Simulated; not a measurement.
**Generalised stacking-fault line: Sc (hcp), pyramidal I {10-11} plane, cut in the gap of 0.42 Å, slip along 1/3<11-20>**

All values below come from PBE (plane waves to 420 eV, PAW).

One fault in a tilted periodic cell of 12 layers (15.080 Å high, held); atoms relax along the normal alone, which with the held height raises the peaks somewhat. Slip vector 3.318 Å long. k-points: Γ-centred 13×7×3 mesh; occupations: Fermi-Dirac, 0.10 eV; spin polarisation not allowed. No spin-orbit coupling.

(fraction of slip, γ (mJ/m²)): (0.000, 0); (0.083, 57); (0.167, 188); (0.250, 312); (0.333, 372); (0.417, 377); (0.500, 372); (0.583, 377); (0.667, 372); (0.750, 312); (0.833, 188); (0.917, 57)

```json
{
 "highest_fault_energy_on_the_line": "377 mJ/m² at 0.42 of the slip",
 "first maximum (unstable fault energy)": "377 mJ/m² at 0.42",
 "inner minima (faults that can rest on this line)": "372 mJ/m² at 0.50",
 "steepest rise (ideal shear stress of rigid slip, from neighbouring points)": "4.7 GPa",
 "pressure_of_the_held_cell_at_the_peak": "0.01 GPa"
}
```
